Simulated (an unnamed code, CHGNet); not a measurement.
# GaS (P6₃/mmc, No. 194, 8 atoms in the cell; start mp-556742): c axis length by level of theory

No measured value is used here.

```
level (code)         value (Å)
-------------------  ---------
CHGNet 0.3.0            15.799
LDA (unnamed code)            15.112
PBE (unnamed code)            17.823
PBE-D3(BJ) (unnamed code)        [?]
PBE-D4 (unnamed code)         15.131
```

Task: Some entries are withheld; supply them.

Result: 
- PBE-D3(BJ) (unnamed code), value (Å): 15.328

CHGNet 0.3.0, LDA, PBE, PBE-D3(BJ), PBE-D4: the relaxation could not lower the start's symmetry, so the cell can be a saddle point above a distorted one. The unnamed code's density-functional and Hartree–Fock values are scalar-relativistic unless marked +SOC, with PAW data made under PBE.

Machine-learned potentials (CHGNet 0.3.0) are trained on DFT data: a solid inside that data is no test of them.

This start is a Materials Project structure whose layers are stacked with Ga above Ga. It is not the ambient β phase of GaS, which has the same space group but Ga above S in the neighbouring layer.
